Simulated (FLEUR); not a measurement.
Worked example: self-consistent single point of a (001) slab of Tl (cut from a parent of space group no. 194; 2 atoms in the cell) in FLEUR.

Level of theory: PBE, all-electron FLAPW (FLEUR, film geometry), scalar-relativistic valence in FLEUR.

```xyz
2
Lattice="3.4496 0.0000 0.0000 -1.7248 2.9875 0.0000 0.0000 0.0000 16.7517" Properties=species:S:1:pos:R:3 pbc="T T T"
Tl     1.7248     0.9958     9.7517
Tl     0.0000     1.9916     7.0000
```

Reference input (self-consistent single point, DFT, PBE, all-electron FLAPW (FLEUR, film geometry), scalar-relativistic valence): Kmax = 3.8 1/bohr; GmaxXC = 15.2 1/bohr; xcFunctional = pbe; jspins = 1; l_soc = F; mode = hist; fermiSmearingEnergy = 0.00367493 Htr; mesh (inpgen div1-3) = 5 5 1; inpgen gamma flag = false; Gmax = 15.2 1/bohr; numbands = 0; maxIterBroyd = 15. This run's input differs from it in these lines:

```diff
@@ -41,3 +41,3 @@
       <xi:include xmlns:xi="http://www.w3.org/2001/XInclude" href="sym.xml"> </xi:include>
-      <filmLattice scale="1.0" dVac="11.0000" dTilda="13.5000">
+      <filmLattice scale="1.0" dVac="11.0000" dTilda="12.5000">
          <bravaisMatrixFilm>
```

Log, with long lists cut:

```
 Iteration:     1   Distance:       5.86694918 me/bohr^3
 Iteration:     2   Distance:       5.50462004 me/bohr^3
 Iteration:     3   Distance:       1.16337833 me/bohr^3
 Iteration:     4   Distance:       0.33717713 me/bohr^3
 Iteration:     5   Distance:       0.29376595 me/bohr^3
   [... 71 lines left out ...]
 Iteration:    77   Distance:       0.00001335 me/bohr^3
 Iteration:    78   Distance:       0.00001333 me/bohr^3
 Iteration:    79   Distance:       0.00001334 me/bohr^3
 Iteration:    80   Distance:       0.00001337 me/bohr^3
 Run finished successfully
 Stop message:
   all done

[file out, last iteration]
             iter=     80
[...]
          vacuum :                            -0.0060828538
 9990nmzxy=  100
 9992nmzdiff=  153
          vacuum :                            -0.0464400190
          total density-effective poten   -7.2148346823E+04
          vacuum :                            -0.0373478334
   [... lines left out ...]
          first approx. to ef    (T=0)  :  -0.147466 htr   (energy of the highest occ. eigenvalue)
FERHIS:  Fermi-Energy by histogram:
          bandgap                     :   0.022599 htr
          charge neutrality (T=0)     :   0.000000    (zero if the highest occ. eigenvalue is "entirely" occupied)
     EF_NEWTON:  Adjust Fermi-Energy by Newton-Method.
 Direct bandgap for spin            1 :    5.6749437172623082E-002  Htr
   [... lines left out ...]
          zc=   162.000000     qfix=    1.000000
     t o t a l  e n e r g y
          sum of eigenvalues =            -25108.2051775516
          density-effective potential i   -72148.3468227725
          charge density-ex.-corr.energ     -764.0154611315
 ---->    total energy=                   -40577.8275016525 htr
 ---->    (input%tkb*entropy) TS=              0.0006659588 htr
 ---->    free energy=                    -40577.8281676112 htr
      extrapolation for T->0
 ---->    total electron energy=          -40577.8278346318 htr
 ***** TOTAL FORCES ON ATOMS *****
 TOTAL FORCE FOR ATOM TYPE=  1  X= -3.259   Y=  1.882   Z=  2.600
                       FX_TOT= 0.000000 FY_TOT= 0.000000 FZ_TOT= 0.007665
No new postions, force convergence required= 0.00001; max force distance= 0.00000
---->    distance of charge densities for spin  1                 it=   80:     0.000013 me/bohr**3
[...]
```

The run ended unconverged after 80 iterations: the density distance stalled at about 0.000013 me/bohr^3, just above the threshold of 0.00001. The band gaps in the log are spacings between levels on only 5 k-points, and don't show that the slab is an insulator. 

The starting cell has typed, rounded lattice constants, without a prior relaxation at this level. The slab is cut from that crystal, and its faces are unrelaxed. Its lattice was rescaled by up to half a per cent. Spin-orbit coupling is off. Values depend on the basis (sphere radii, cutoffs, local orbitals), which need not be converged.

Cost on one core of a shared machine: roughly 3 min.
